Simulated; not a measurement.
Consider Nb-vacancy pair (Nb on one host W site, one W site vacant) in bcc W, neutral cell. The step: Nb and the vacancy change places (Nb-vacancy distance between ideal sites 2.76 Å throughout); the atom moves 2.56 Å along (0.47, 0.47, 0.46) of the unit cell; the moving atom starts with neighbours 2 W at 2.74, W at 2.77, 3 W at 2.79, W at 2.85, W at 3.12, 2 W at 3.14, 2 W at 3.23, W at 3.25 Å and ends with 2 W at 2.74, W at 2.77, 3 W at 2.79, W at 2.85, W at 3.12, 2 W at 3.14, 2 W at 3.23, W at 3.25 Å. DFT values are from the program (plane-wave PAW, 420 eV unless said) in a cell of 36 host sites, spin-restricted, static, with no finite-size correction. Forms of the defect that were not tried may lie lower. For the PBE band: the saddle point's order was not checked, and it lies on a symmetry element of the cell, where a band can be held.

| Level | Forward barrier (eV) | Cost of the band or of the saddle's single point |
|---|---|---|
| CHGNet universal potential (has no charge state), its own band | 0.69 | - |
| PBE, a 2×2×3 k-point mesh shifted by half a step, band relaxed | 1.11 | roughly 2.1 core-hours |
| PBE, a 3×3×5 k-point mesh shifted by half a step, same geometries | 1.15 | roughly 9 core-minutes |
| r2SCAN at 500 eV, a 2×2×3 k-point mesh shifted by half a step, same geometries | ? | roughly 6 core-minutes |

**Question.** Some entries are withheld; supply them.

**Answer.** 
- r2SCAN at 500 eV, a 2×2×3 k-point mesh shifted by half a step, same geometries, Forward barrier (eV): 1.17

The program is a code for electronic structure.
